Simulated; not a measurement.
**Carrier properties of BAs under load (space group R3m)**

Given:

```yaml
crystal:
  lattice:
    - [-0.01758, 2.38774, 2.38774]
    - [2.38774, -0.01758, 2.38774]
    - [2.38774, 2.38774, -0.01758]
  atoms:
    - { symbol: B, position: [0.99967, 0.99967, 0.99967] }
    - { symbol: As, position: [0.25033, 0.25033, 0.25033] }
```

Computed with r2SCAN with spin-orbit coupling, rigid bands (plane waves, PAW). Condition of this run: biaxial stress in (111) of -3.2 GPa (compression positive) (the target of the relaxation). How the cell was made: cell and atoms relaxed with PBEsol, then loaded as said.

The band gap comes out as 1.27 eV, the electron conductivity mass (300 K, dilute) is 0.30 mₑ and the hole conductivity mass (300 K, dilute) is 0.30 mₑ, both from the conductivity averaged over directions; under this load it differs along and across [111], strongly so for holes. The effective density of states N_c (300 K) is 3.5e19 cm⁻³ and the effective density of states N_v (300 K) is 5.1e18 cm⁻³. The density-of-states mass, electrons is 1.26 mₑ and the density-of-states mass, holes comes out as 0.34 mₑ. The Seebeck coefficient, n-type 1e19 cm⁻³, 300 K is -322 μV/K and the best n-type power factor at 300 K for τ = 10 fs (along a cubic axis, not a principal axis of the loaded crystal; densities from 1e16 to 1e21 cm⁻³ tried, whether or not they can be reached) is 18.7 μW/(cm·K²) at 1e20 cm⁻³. The Seebeck coefficient, p-type 1e19 cm⁻³, 300 K comes out as 219 μV/K and the best p-type power factor at 300 K for τ = 10 fs (along a cubic axis; densities from 1e16 to 1e21 cm⁻³ tried, whether or not they can be reached) is 8.3 μW/(cm·K²) at 3e20 cm⁻³.

Rigid bands; masses and Seebeck coefficients take one relaxation time τ for all states and one kind of carrier; polarons and phonon drag are left out. Geometry: cell and atoms relaxed with PBEsol.
